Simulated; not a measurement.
Data:

```xyz
5
Lattice="4.0064 0.0000 0.0000 0.0000 4.0064 0.0000 0.0000 0.0000 4.1046" Properties=species:S:1:pos:R:3 pbc="T T T"
Nb     2.0032     2.0032     1.8484
K      0.0000     0.0000     3.8379
O      2.0032     2.0032     3.6999
O      2.0032     0.0000     1.6813
O      0.0000     2.0032     1.6813
```

No spin polarisation.

A single point on KNbO3 with a change (isotropic strain +0.93 %), its geometry relaxed with PBEsol.

Method: r2SCAN (PAW; 500 eV plane waves; no spin-orbit coupling). k-mesh 8×8×8 (Γ-centred); smearing 0.05 eV (Fermi–Dirac).

Task: Predict the pressure, smallest direct gap, band gap and gap character.

Result: 
```json
{
 "pressure": "-2.85 GPa",
 "smallest_direct_gap": "2.83 eV",
 "band_gap": "1.95 eV",
 "gap_character": "indirect, A → Γ"
}
```

Single points use the geometry relaxed with PBEsol. Stability against distortions was not tested. The cell was made from KNbO₃ (space group P4mm, No. 99) by this change: isotropic strain +0.93 %. This is not the structure that KNbO3 has at room temperature and ambient pressure.
